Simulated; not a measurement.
The (100) surface of rutile TiO2 in its 1x1 cell (cut with top plane Ti, bottom plane Ti), relaxed from an ideal cut (the real face may reconstruct), outermost plane spacing 0.90 Å in the ideal cut (one of several cuts of this face), with 1 Ti a cell over the bulk's ratio, from a spin-polarised start

Computed with PBE (plane waves to 420 eV, PAW).

Slab: 16 atoms, O10Ti6, 11.6 Å thick at the start; k 9x6x1, smearing 0.025 eV, dipole-corrected; all atoms relaxed; symmetry of the start imposed; spin-polarised from one start with parallel moments (other orders not tried), ending with about 4.0 μB a cell, a value that depends on the mesh; orders that need a larger cell were not tried, no spin-orbit, no U. The slab shows no gap over 0.04 eV on its mesh.

| Quantity | Value |
|---|---|
| work function of the top face | 3.46 eV |
| ionisation potential (bulk valence edge below the top vacuum level) | 5.62 eV |
| energy released by relaxation | 1.55 eV |
| cost | around 12 core-minutes (rough) |
